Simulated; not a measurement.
Worked example: self-consistent single point of CaCl2 (Pnnm, 6 atoms in the cell) in the unnamed code.

Level of theory: PBE0, default PAW files made with PBE (plane waves; the unnamed code).

```xyz
6
Lattice="6.2034 0.0000 0.0000 0.0000 6.3551 0.0000 0.0000 0.0000 4.1073" Properties=species:S:1:pos:R:3 pbc="T T T"
Ca     3.1017     3.1776     2.0537
Ca     0.0000     0.0000     0.0000
Cl     4.8504     1.1143     2.0537
Cl     1.3530     5.2408     2.0537
Cl     1.7487     2.0632     0.0000
Cl     4.4547     4.2919     0.0000
```

Reference input (self-consistent single point, DFT, HSE06, plane waves, default PAW files made with PBE): basis.ecutwfc = 420 eV; kpoints.mp_grid.grid = 4 3 5; hamiltonian.xc = hse06; hamiltonian.pseudopotentials = {kind: paw} (the program's default PAW files); scf.occupations.method = fixed. This run's input differs from it in these lines:

Unnamed-code input:
```diff
@@ -18,3 +18,3 @@
 hamiltonian:
-  xc: hse06
+  xc: pbe0
   pseudopotentials: { kind: paw }
```

Log, with long lists cut:

```
   [... inner SCF lines left out ...]
SCF 1 stopped early in 2 iterations: F = -7966.097264 eV  dr2 = 7.58e-5
Functional: x = 0.75 pbe(κ = 0.804, μ = 0.2195149727645171) + 0.25 exact, c = pbe(β = 0.06672455060314922)
Exchange kernel: α = 0.2500, full range, Wigner–Seitz truncation, v(0) = 15510.5068 eV·Å³, q-mesh 4×3×5, nearest image of the exchange supercell L = 19.07 Å, …
SCF 2 stopped early in 6 iterations: F = -7972.238257 eV  dr2 = 1.02e-6
hybrid outer 1: dexx = +2.000e-2 eV, tail = 4.10e-5 eV
Exchange kernel: α = 0.2500, full range, Wigner–Seitz truncation, v(0) = 15510.5068 eV·Å³, q-mesh 4×3×5, nearest image of the exchange supercell L = 19.07 Å, …
SCF 3 converged in 5 iterations: F = -7972.238424 eV  dr2 = 1.41e-9
hybrid outer 2: dexx = +1.710e-6 eV, tail = 2.49e-8 eV, Δε = 1.46e-3 eV (about 3.79e-5 eV left of the loop's levels), ΔF = 2.54e-4 eV/Å (tail 1.08e-4)
solve of the band table under the exchange operator …
the search or the solves at the SCF's close seem to have found levels that the self-consistency loop had missed (the run counts 2) …
hybrid SCF converged: 2 outer / 11 inner (+2 warm-up), last move |dexx| = 1.71e-6 eV, tail = 2.49e-8 eV
   [... lines left out ...]
Free energy (F): -7972.238424 eV
Fermi energy:    0.690672 eV
   [... lines left out ...]
  atom   6  Cl     0.06704807     0.01763506     0.00000000
--- Stress (GPa, compression-positive) ---
        2.169435       0.000000       0.000000
        0.000000       2.212979       0.000000
        0.000000       0.000000       2.513437
  P = ⅓ Tr σ = 2.2986 GPa (22.986 kbar)
  The stress holds the Pulay correction. Without it, at fixed plane waves, as pw.x and ABINIT print it: P = 2.2967 GPa
```

The run converged, with 13 iterations in all over 3 SCF loops. Against the reference run the pressure moves little (2.36 to 2.30 GPa), the largest force moves little (0.071 to 0.069 eV/Å) and the gap on the mesh goes from 7.000 to 7.765 eV.

The starting cell comes from a database of computed structures (which also holds hypothetical and non-ambient phases and stackings), without a prior relaxation at this level. Its lattice was rescaled by a random factor within 2.5 % of one. The unnamed code's pressure includes its estimate of the finite-basis (Pulay) stress.

Cost on one core of a shared machine: roughly 90 s.
